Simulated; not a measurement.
# Pulling apart hcp Mg on a (10-10) plane

A periodic column of 10 atoms of hcp Mg on a (10-10) plane, 13.9 Å high with a cross-section of 16.57 Å², is opened rigidly by δ between two planes (Mg and Mg) that lie 1.85 Å apart in the crystal; no atom relaxes. E is the energy per area over the closed crystal. It reaches 1.24 J/m² at δ = 3.5 Å and 1.273 J/m² at 7 Å, which is taken as W, the work of separation into unrelaxed faces. Rose's binding relation, made for metals, has E = W·[1 - (1 + t)·exp(-t)] with t = δ/λ, so each row gives a t, and t should be a line through zero in δ. At large t a small error in W moves t much: 1 % in W is about 0.05 at t = 3. Level of theory: PBE (plane waves to 420 eV, PAW). All rows share a 13×8×3 k mesh and Fermi-Dirac smearing of 0.1 eV (energies taken to zero smearing), without spin polarisation or spin-orbit coupling.

| δ (Å) | t | E (J/m²) |
|---|---|---|
| 0.30 | 0.40 | 0.078 |
| 0.45 | 0.61 | 0.161 |
| 0.60 | 0.83 | 0.258 |
| 0.80 | 1.13 | 0.395 |
| 1.00 | 1.42 | 0.529 |
| 1.70 | ? | ? |

Fit t of the 5 rows that show it with a straight line. With u = δ - 0.63, the rows have u = -0.33000, -0.18000, -0.03000, 0.17000, 0.37000. Means: u 0, t 0.878. About the means, the sum of products is 0.45080 and the sum of squares of u is 0.30800; the slope is their ratio. Least squares gives t = 0.878 + 1.464·u. Residuals (row less fit): 0.005, -0.004, -0.004, 0.003, 0.000; standard error 0.005 (degrees of freedom: 3). The slope gives λ = 0.68 Å, and the line's value at δ = 0 is -0.04, where the relation has zero. The relation's largest opening stress is W/(e·λ) = 1.273/(2.718 × 0.68) × 10 = 7 GPa; the steepest step between computed openings has 7 GPa.

### Question
Predict the withheld t at δ = 1.70 from the fit, and compare with the calculation.

### Answer
u = 1.07000, so t = 0.878 + 1.464 × 1.07000 = 2.444. The calculation gives 2.48, 0.036 above the prediction (1.7 % of the range of t in the table). The row lies outside the fitted rows, so this is an extrapolation.

 Openings of 0.15, 1.3, 2.2 and 2.8 Å were run too and aren't shown. Only series are tabulated where E rises all the way to W of 0.6 J/m² or more and the shown t lie near a line through zero, so the table doesn't show how often the relation holds.

In energy, the predicted t means E = 1.273 × [1 - (1 + 2.44)·exp(-2.44)] = 0.89 J/m², against 0.90 J/m² from the run.

Each row is one calculation, so residuals can be the form's limits or numerical noise.
